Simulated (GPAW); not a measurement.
Input and output of a self-consistent single point for a (100) slab of Au (cut from a parent of space group no. 225; 4 atoms in the cell) (GPAW).

Level of theory: PBEsol, GPAW PAW datasets PBEsol (made by gpaw-setup) (plane waves; GPAW 25.7.0).

```yaml
crystal:
  lattice:
    - [2.96901, 0.00000, 0.00000]
    - [-2.96901, 2.96901, 0.00000]
    - [0.00000, 0.00000, 22.25690]
  atoms:
    - { symbol: Au, position: [0.00000, 0.00000, 0.45315] }
    - { symbol: Au, position: [0.00000, 0.50000, 0.35944] }
    - { symbol: Au, position: [0.00000, 0.00000, 0.64056] }
    - { symbol: Au, position: [0.00000, 0.50000, 0.54685] }
```

Reference input (self-consistent single point, DFT PBE, plane waves, GPAW PAW datasets PBE (gpaw-data 1.0.1)): mode = pw; ecut = 550 eV; xc = PBE; kpts = 10 10 1; mesh shift (steps) = 0 0 0; occupations.name = methfessel-paxton; occupations.width = 0.136 eV; occupations.order = 0; nbands = -8; symmetry.symmorphic = false; symmetry.tolerance = 0.0005; maxiter = 100. This run's input differs from it in these lines:

```diff
@@ -15,3 +15,3 @@
 calc = GPAW(mode=PW(550),
-            xc='PBE',
+            xc='PBEsol',
             kpts={'size': (10, 10, 1), 'gamma': True},
```

Its files differ too (potentials: GPAW PAW datasets PBEsol (made by gpaw-setup)).

The program printed (abridged):

```
     iter     time        total  log10-change:
                         energy   eigst   dens
iter:   1 --:--:--   -14.990331
iter:   2 --:--:--   -14.723529   -1.91  -1.31
iter:   3 --:--:--   -13.987796   -1.60  -1.35
iter:   4 --:--:--   -13.846175   -2.08  -1.63
iter:   5 --:--:--   -13.855154   -2.27  -1.87
iter:   6 --:--:--   -13.845731c  -3.03  -2.10
iter:   7 --:--:--   -13.827777   -2.76  -2.32
iter:   8 --:--:--   -13.827346c  -4.20  -2.63
iter:   9 --:--:--   -13.826782c  -4.63  -2.64
iter:  10 --:--:--   -13.827309c  -5.02  -2.68
iter:  11 --:--:--   -13.824344c  -3.67  -2.62
iter:  12 --:--:--   -13.823286c  -3.98  -2.95
iter:  13 --:--:--   -13.822619c  -4.40  -2.99
iter:  14 --:--:--   -13.822661c  -5.55  -3.49
iter:  15 --:--:--   -13.822649c  -6.62  -3.55
iter:  16 --:--:--   -13.822609c  -5.41  -3.57
iter:  17 --:--:--   -13.822632c  -5.81  -3.82
iter:  18 --:--:--   -13.822627c  -7.60c -4.36c
Converged after 18 iterations.

Dipole moment: (0.000000, -0.000000, 0.000000) |e|*Ang

Energy contributions relative to reference atoms: (reference = -2065822.622890)

Kinetic:        -61.427684
Potential:      +51.267862
External:        +0.000000
XC:              -4.147763
Entropy (-ST):   -0.014034
Local:           +0.491975
SIC:             +0.000000
--------------------------
Free energy:    -13.829644
Extrapolated:   -13.822627

Showing only first 2 kpts
 Kpt  Band  Eigenvalues  Occupancy
  0    20     -1.87191    2.00000
  0    21     -1.76468    2.00000
  0    22     -1.76468    2.00000
  0    23     -0.33790    1.99905

  1    20     -2.08147    2.00000
  1    21     -1.78011    2.00000
  1    22     -1.64660    2.00000
  1    23      0.32951    0.00028

Fermi level: -0.01999

No gap
No difference between direct/indirect transitions
Energy (eV): -13.822627

Forces in eV/Ang:
  0 Au    0.00000    0.00000   -0.07819
  1 Au   -0.00000    0.00000    0.60819
  2 Au   -0.00000    0.00000   -0.60819
  3 Au   -0.00000    0.00000    0.07819

Stress tensor:
     0.031333    -0.000000    -0.000000
    -0.000000     0.031333     0.000000
    -0.000000     0.000000     0.018749
Stress (GPa, Voigt): [ 5.0201  5.0201  3.0039  0.     -0.     -0.    ]
```

The run converged in 18 iterations. GPAW prints stress with tension positive. Against the reference run the largest force goes from 0.198 to 0.608 eV/Å.

The starting cell comes from a database of computed structures (which also holds hypothetical and non-ambient phases and stackings), without a prior relaxation at this level. The slab is cut from that crystal, and its faces are unrelaxed. Its lattice was rescaled in the plane by a random factor within 2.5 % of one.

Cost on one core of a shared machine: roughly 5 min.
